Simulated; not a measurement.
The starting structures come from a database of crystals and need not be the phases stable at ambient conditions.

 Where the default PAW files enter, the runs use the earlier of the program's two default sets.

Evanescent states of ZnCl2 (I-42d, not sure to be the ambient phase, 6 atoms a cell, 25.8 Å³ an atom) along the normal of (001)

The numbers are results of PBEsol (plane waves, PAW), not measurements.

No gap correction and no spin-orbit coupling.

Energies count from the valence-band top; κ is the least over a 6×6 mesh across the current.

```tsv
E (eV)	κ (1/Å)	where
0.10	0.126	Γ
0.28	0.208	Γ
0.47	0.256	Γ
0.67	0.289	Γ
0.85	0.312	Γ
1.04	___	Γ
1.24	___	Γ
1.43	___	Γ
1.61	___	Γ
1.80	___	Γ
2.00	___	Γ
2.19	___	Γ
2.38	___	Γ
2.56	___	Γ
2.75	___	Γ
2.94	___	Γ
3.13	0.278	Γ
3.33	0.252	Γ
3.52	0.219	Γ
3.71	0.175	Γ
3.90	0.105	Γ
```

Task: What belongs in the gaps?

Result: 
- 1.04, κ (1/Å): 0.329
- 1.24, κ (1/Å): 0.341
- 1.43, κ (1/Å): 0.349
- 1.61, κ (1/Å): 0.353
- 1.80, κ (1/Å): 0.354
- 2.00, κ (1/Å): 0.352
- 2.19, κ (1/Å): 0.347
- 2.38, κ (1/Å): 0.340
- 2.56, κ (1/Å): 0.330
- 2.75, κ (1/Å): 0.316
- 2.94, κ (1/Å): 0.299
